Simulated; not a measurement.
**Worked example: self-consistent single point of AlN (R3m, 2 atoms in the cell) in the unnamed code**

Computed with PBEsol, default PAW files made with PBE (plane waves; the unnamed code).

The input file:

Unnamed-code input:
```yaml
crystal:
  lattice:
    - [0.00000000, 2.20095000, 2.20095000]
    - [2.20095000, 0.00000000, 2.20095000]
    - [2.20095000, 2.20095000, 0.00000000]
  atoms:
    - { symbol: Al, position: [0.00655800, 0.00655800, 0.00655800] }
    - { symbol: N, position: [0.25000000, 0.25000000, 0.25000000] }
basis:
  ecutwfc: 30.9 Ry
kpoints:
  mp_grid:
    grid: [10, 10, 10]
hamiltonian:
  xc: pbesol
  pseudopotentials:
    kind: paw
scf:
  occupations:
    method: fermi_dirac
    width: 0.0037 Ry
output:
  forces: true
  eigenvalues: true
  stress: true
```

Output (repeated stretches shortened):

```
WARN dft: RAYON_NUM_THREADS=1 ignored (pool sized by the plan → 1); use --threads N
Pseudopotentials: kind: paw
Pseudopotential: Al, paw, valence charge 3
Pseudopotential: N, paw, valence charge 5
Crystal: 2 atoms, lattice volume = 21.324 Å³
Basis set: ecut = 420.4159175005146 eV, 411 PW (Γ), exchange–correlation on 48×48×48 points (8 copies of the dense FFT grid, shifted against one another)
Bands: 8, of which v1, the nominal top of the filled ones, is band 4 counted from 1 (3 counted from 0)
Symmetry: 6 space group operations
Space group: R3m (ITA 160), of the structure as read, at distance tolerance 2.8e-5 Å
k-points: 116 of 1000 (time reversal used)
PAW frozen core: Al, regenerated for the run's functional, and the local potential with it
PAW frozen core: N, regenerated for the run's functional, and the local potential with it
Initial density: superposition of atomic densities (neutral atoms: chi_scale 0, normalization atom), corrected by the library's trained network
Initial wavefunctions: pseudopotential atomic-orbital guess
Eigensolver: davidson
Functional: x = pbesol(κ = 0.804, μ = 0.12345679012345678), c = pbesol(β = 0.046)
SCF iter   1: F=—  HF=-905.898280 eV  |F-HF|=—  |Δ(HF+E_count)|=         —  Δρ=9.85e-3  dr2=2.23e-2  ethr=1.77e-3  ⟨swp⟩=4.7  Hψ=6824  notcnv=0
all-band conjugate gradients solve this SCF's bands
preconditioner: auto → none
SCF iter   2: F=—  HF=-905.892853 eV  |F-HF|=—  |Δ(HF+E_count)|=   5.43e-3  Δρ=4.33e-3  dr2=3.17e-3  ethr=2.79e-4  ⟨swp⟩=2.7  Hψ=2585  notcnv=0
SCF iter   3: F=—  HF=-905.891883 eV  |F-HF|=—  |Δ(HF+E_count)|=   9.70e-4  Δρ=6.06e-4  dr2=4.52e-5  ethr=3.96e-5  ⟨swp⟩=2.5  Hψ=1485  notcnv=0
SCF iter   4: F=—  HF=-905.891897 eV  |F-HF|=—  |Δ(HF+E_count)|=   1.37e-5  Δρ=5.72e-5  dr2=2.42e-7  ethr=5.64e-7  ⟨swp⟩=2.0  Hψ=1253  notcnv=0
iter 5 did not close the SCF: its close was put off for the readings that it lacked (scf_convergence_deferred on its scf_iter line)
SCF iter   5: F=-905.891897 eV  HF=-905.891897 eV  |F-HF|=9.73e-10  |Δ(HF+E_count)|=   1.17e-7  Δρ=5.28e-6  dr2=2.43e-9  ethr=3.03e-9  ⟨swp⟩=2.5  Hψ=1388  notcnv=0
SCF iter   6: F=-905.891897 eV  HF=-905.891897 eV  |F-HF|=1.44e-11  |Δ(HF+E_count)|=   1.39e-9  Δρ=6.28e-7  dr2=3.74e-11  ethr=3.04e-11  ⟨swp⟩=1.0  Hψ=2805  notcnv=0
SCF 1 converged in 6 iterations: F = -905.891897 eV  dr2 = 3.74e-11
SCF converged after 6 iterations
Free energy (F): -905.891897 eV
Harris-Foulkes:  -905.891897 eV  (|F-HF|=1.44e-11)
Internal energy: -905.891897 eV  (E = F + TS)
E sigma→0 (E₀):  -905.891897 eV
Fermi energy:    8.295137 eV
--- Per-component energies (eV) ---
  E_band       = 12.945732
  E_kinetic    = 157.838762
  E_local      = -223.896013  (includes V_loc(G=0)·N_el)
  E_nonlocal   = 55.550105
  E_hartree    = 76.856428
  E_xc         = -100.392754
  E_vxc        = -107.079817  (∫ρ·V_xc dr)
  E_paw        = -577.634622  (= ΣΔE_a)
  E_vpaw       = -23.180237  (= ΣTr[D̂ρ^β])
  E_aug_tail   = 0.000093  (compensation charges beyond the density's cutoff)
  E_ewald      = -294.261134
  E_core_change = 0.047238  (= ΣΔE_core)
  E_smearing   = -0.000000  (= −TS)
  E_closure    = -0.000000  (closes the sum)
  Σ components = -905.891897   (vs F -905.891897, Δ=0.00e0)
--- Forces (eV/Å), atoms counted from 1 ---
  atom   1  Al    -0.44221279    -0.44221279    -0.44221279
  atom   2  N      0.44221558     0.44221558     0.44221558
  max |Σ_I F_I| component: 2.79e-6 eV/Å
--- Stress (GPa, compression-positive) ---
       -2.901152       1.972398       1.972398
        1.972398      -2.901152       1.972398
        1.972398       1.972398      -2.901152
  P = ⅓ Tr σ = -2.9012 GPa (-29.012 kbar)
  The stress holds the Pulay correction. Without it, at fixed plane waves, as pw.x and ABINIT print it: P = -3.4058 GPa
--- Band table (eV; the first three rows and the last of 116) ---
  k-point 0: bands = ["-8.1849", "6.4788", "6.7062", "6.7062", "10.5421", "18.8646", "18.8646", "18.8999"]
  k-point 1: bands = ["-8.0413", "5.8410", "6.4633", "6.6537", "11.2238", "18.4598", "18.9737", "19.0539"]
  k-point 2: bands = ["-7.6325", "4.2416", "6.3324", "6.5226", "12.3548", "17.6758", "18.8622", "19.0065"]
  k-point 115: bands = ["-6.1616", "0.7532", "6.2219", "6.2219", "13.6598", "16.1795", "17.5542", "17.5542"]
```

The run converged in 6 iterations.

The starting cell has typed, rounded lattice constants, without a prior relaxation at this level. Its lattice was rescaled by up to half a per cent. One atom was moved a little off its site on purpose. The unnamed code's pressure includes its estimate of the finite-basis (Pulay) stress. Without the estimate this run gives -3.41 GPa.
